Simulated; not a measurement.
Consider Yb in the fcc (Cu type) structure (space group Fm-3m, No. 225; a = 5.067 Å; relaxed with 0.1 eV smearing). Axes: x, y, z lie along the cube axes.

Computed with PBEsol, no SOC, earlier PAW set.

Strains are applied to the cell and any free atomic positions relax; under biaxial strain the out-of-plane vector relaxes too.

One change was made to it. Results:

```csv
quantity,base,after
energy relative to the base (free energy F),0 meV/atom,+1.9 meV/atom
shortest interatomic distance,3.583 Å,3.535 Å
```

Q: What was done to the base?
(A) isotropic strain −0.96 %
(B) biaxial strain −1.34 %, plane normal [110], relaxed out of plane
(C) strain tensor (xx, yy, zz, yz, xz, xy) = (+0.61, +2.65, −0.83, +0.93, +0.43, −0.06) %

A: B, biaxial strain −1.34 %, plane normal [110], relaxed out of plane. For comparison, the shortest interatomic distance in the other runs: isotropic strain −0.96 % gives 3.549 Å; strain tensor (xx, yy, zz, yz, xz, xy) = (+0.61, +2.65, −0.83, +0.93, +0.43, −0.06) % gives 3.564 Å.

The state of the 4f shell was not checked for lower solutions. No phonon test of stability was made. Seeded moments were not kept for the base. The final runs are not spin-polarised.
